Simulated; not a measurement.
Defect calculation: W vacancy + Ti on the W site in bcc W

The numbers are results of PBE, PAW (plane waves to 420 eV), not measurements. Set-up: 54-site cell; 4×4×4 shifted k-points; start: the W site; W 2.76 Å away; no spin–orbit coupling; no Hubbard U; energies good to tenths of an eV; the relaxation kept the symmetry of the starting site; relaxed from one start, so a lower configuration may exist.

Neighbours after relaxation, in Å: of the emptied site: Ti 2.67, W 2.72, W 2.72, W 2.72, W 2.74, W 2.74, W 2.74, W 2.74 (the shell may go on); of the Ti atom: W 2.75, W 2.75, W 2.75, W 2.78, W 2.78, W 2.78, W 2.85.

Formation energies E_f are those of the neutral cell. Chemical conditions: host crystal and elements as references (Δμ(W) = 0.00 eV, Δμ(Ti) = 0.00 eV; Ti taken from its element, since no compound that bounds it was computed at this level; only phases computed here count, gases as isolated molecules at 0 K). Reference phases: Ti: hcp Ti, W: bcc W.

```json
[
 {"charge": "0", "moment (μB)": "not spin-polarised", "point group": "C3v", "largest move off a lattice site (Å)": "0.09", "E_f, host crystal and elements as references (eV)": "2.45"}
]
```

Point groups are those of the whole cell at tolerances of 0.03 and 0.1 Å ("near" where only the looser one holds); none is given for unsettled states.

All states together cost roughly 70 core-minutes.
